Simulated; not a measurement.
**Pressure series in MgO**

Base system: MgO in the rock salt structure (space group Fm-3m, No. 225; a = 4.254 Å).

Cell and atoms are relaxed at each pressure.

Calculations: DFT with PBE, PAW potentials and a 420 eV plane-wave cutoff, no spin-orbit coupling.

Notes on the quantities. hole mass: degenerate bands, along [100].

| change | band gap | hole mass | lattice parameter a |
|---|---|---|---|
| base | 4.46 eV | 0.38, 2.2, 2.2 mₑ (at Γ) | 4.254 Å |
| pressure −2 GPa | 4.33 eV | – | 4.273 Å |
| pressure −1 GPa | 4.40 eV | 0.38, 2.2, 2.2 mₑ (at Γ) | 4.263 Å |
| pressure 3 GPa | 4.64 eV | 0.39, 2.1, 2.1 mₑ (at Γ) | 4.226 Å |
| pressure 7 GPa | 4.87 eV | 0.39, 2.1, 2.1 mₑ (at Γ) | 4.193 Å |
| pressure 15 GPa | 5.30 eV | 0.41, 2.1, 2.1 mₑ (at Γ) | 4.136 Å |
| pressure 30 GPa | 5.98 eV | 0.42, 2.0, 2.0 mₑ (at Γ) | 4.049 Å |
| pressure 50 GPa | 6.76 eV | 0.43, 1.9, 1.9 mₑ (at Γ) | 3.959 Å |
| pressure 75 GPa | 7.60 eV | 0.45, 1.8, 1.8 mₑ (at Γ) | 3.872 Å |
| pressure 100 GPa | 8.33 eV | 0.45, 1.8, 1.8 mₑ (at Γ) | 3.803 Å |

Load acts through the strain it causes; cell and atoms are relaxed under it. Masses are band curvatures over ±0.01 Å⁻¹ around the edge. Stability against distortions was not tested. No other phases were tried under pressure.
